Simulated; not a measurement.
## In-slab (1×1) on MoS2 (1×1), started at parallel, shifted by (1/3,2/3) (MoS2 trigonal-prismatic (1H); facing atoms over hollows or bridges; layers strained to one cell); the local minimum reached from a spacing of 2.9 Å, and another start can end elsewhere

Values marked by level come from PBE+D3(BJ) (plane waves to 420 eV, PAW); PBE (plane waves to 420 eV, PAW); r2SCAN (plane waves to 500 eV, PAW). Geometries and values that name no level are of the first. Scalar-relativistic, without spin–orbit coupling; the runs are not spin-polarised. Its k-point mesh 15×15×1, Fermi–Dirac width 0.05 eV. A dipole correction is on.

| Property | Value |
|---|---|
| gap between facing atomic planes | 3.06 Å |
| step of the vacuum level across the stack (top less bottom) | -0.65 eV |
| in-plane strain of In-slab against the same thin slab relaxed alone | -4.7 % |
| interaction energy of the frozen layers | -34.8 meV/Å² |
| interaction energy without the D3 term at this geometry | +1.7 meV/Å² |
| interaction energy at r2SCAN, without a dispersion term, at this geometry | -5.3 meV/Å² |
| spacing and interaction energy when relaxed at plain PBE (a flat surface, so the spacing is loose) | 3.7 Å and -3.2 meV/Å² |
| work functions of the lower and upper faces | 4.53 and 3.88 eV |
| electron and hole barriers of MoS2, by shifting the isolated sheet's edges rigidly with the potential inside it | 0.37 and 1.41 eV |
| work function of the free In-slab face | 3.86 eV |
| electron barrier by the Schottky–Mott rule, from the layers frozen as in the stack | -0.26 eV |

```
CELL_PARAMETERS angstrom
      3.15398     0.00000     0.00000
     -1.57699     2.73143     0.00000
      0.00000     0.00000    32.16100
ATOMIC_POSITIONS crystal
  S  0.66667 0.33333 0.27155
  Mo 0.33333 0.66667 0.32027
  S  0.66667 0.33333 0.36924
  In 0.33333 0.66667 0.46448
  In 0.66667 0.33333 0.55476
  In 0.00000 0.00000 0.64401
  In 0.33333 0.66667 0.73509
```
